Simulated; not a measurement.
Here is the system:

End structure of the (100) surface of rock-salt TiN, Mo on half the Ti sites of the top plane, c(2x2) (bottom of the slab: a bare face, its two planes held):

```
CELL_PARAMETERS angstrom
      3.00301     3.00301     0.00000
     -3.00301     3.00301     0.00000
      0.00000     0.00000    27.00000
ATOMIC_POSITIONS crystal
  N  0.00000 0.00000 0.30372
  N  0.50000 0.50000 0.30372
  Ti 0.50000 0.00000 0.30372
  Ti 0.00000 0.50000 0.30372
  N  0.50000 0.00000 0.38236
  N  0.00000 0.50000 0.38236
  Ti 0.00000 0.00000 0.38236
  Ti 0.50000 0.50000 0.38236
  N  0.00000 0.00000 0.46138
  N  0.50000 0.50000 0.46135
  Ti 0.50000 0.00000 0.46056
  Ti 0.00000 0.50000 0.46056
  N  0.50000 0.00000 0.53937
  N  0.00000 0.50000 0.53937
  Ti 0.00000 0.00000 0.53814
  Ti 0.50000 0.50000 0.54073
  N  0.00000 0.00000 0.61590
  N  0.50000 0.50000 0.61949
  Ti 0.50000 0.00000 0.61864
  Ti 0.00000 0.50000 0.61864
  N  0.50000 0.00000 0.70162
  N  0.00000 0.50000 0.70162
  Mo 0.00000 0.00000 0.69091
  Ti 0.50000 0.50000 0.69329
```

Model: 24-atom slab, 10.6 Å thick at the start with caps and adatoms (thin: gaps and levels are the slab's own), 9x9x1 mesh, Fermi-Dirac 0.1 eV, dipole correction, 8 atoms held, the rest relaxed; start symmetry kept, larger cells not searched; no spin, no spin-orbit, no U. It is one candidate, not shown to be the stable structure of the face.

Predict the work function of the top face from PBE.

3.26 eV
